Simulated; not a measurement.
```yaml
crystal:
  lattice:
    - [2.52547, 0.00000, 0.00000]
    - [-1.26273, 2.18712, 0.00000]
    - [0.00000, 0.00000, 20.67520]
  atoms:
    - { symbol: C, position: [0.00000, 0.00000, 0.99954] }
    - { symbol: C, position: [0.00000, 0.00000, 0.07546] }
    - { symbol: C, position: [0.33333, 0.66667, 0.10056] }
    - { symbol: C, position: [0.33333, 0.66667, 0.17530] }
    - { symbol: C, position: [0.66667, 0.33333, 0.20024] }
    - { symbol: C, position: [0.66667, 0.33333, 0.27503] }
    - { symbol: C, position: [0.00000, 0.00000, 0.29997] }
    - { symbol: C, position: [0.00000, 0.00000, 0.37476] }
    - { symbol: C, position: [0.33333, 0.66667, 0.39970] }
    - { symbol: C, position: [0.33333, 0.66667, 0.47444] }
    - { symbol: C, position: [0.66667, 0.33333, 0.49954] }
    - { symbol: C, position: [0.66667, 0.33333, 0.57546] }
    - { symbol: C, position: [0.33333, 0.66667, 0.60056] }
    - { symbol: C, position: [0.33333, 0.66667, 0.67530] }
    - { symbol: C, position: [0.00000, 0.00000, 0.70024] }
    - { symbol: C, position: [0.00000, 0.00000, 0.77503] }
    - { symbol: C, position: [0.66667, 0.33333, 0.79997] }
    - { symbol: C, position: [0.66667, 0.33333, 0.87476] }
    - { symbol: C, position: [0.33333, 0.66667, 0.89970] }
    - { symbol: C, position: [0.33333, 0.66667, 0.97444] }
```

These are PBE (plane waves to 420 eV, PAW) values and carry that method's errors. Spin–orbit coupling is left out; PBE gaps are too small against experiment. Its k-point mesh 9×9×2, Fermi–Dirac width 0.01 eV.

Problem. This stack holds a planar fault. Which, and at what energy?

Solution. 2 × twin boundary in 3C of C, layers hcccchcccc; about 104 mJ/m² each.
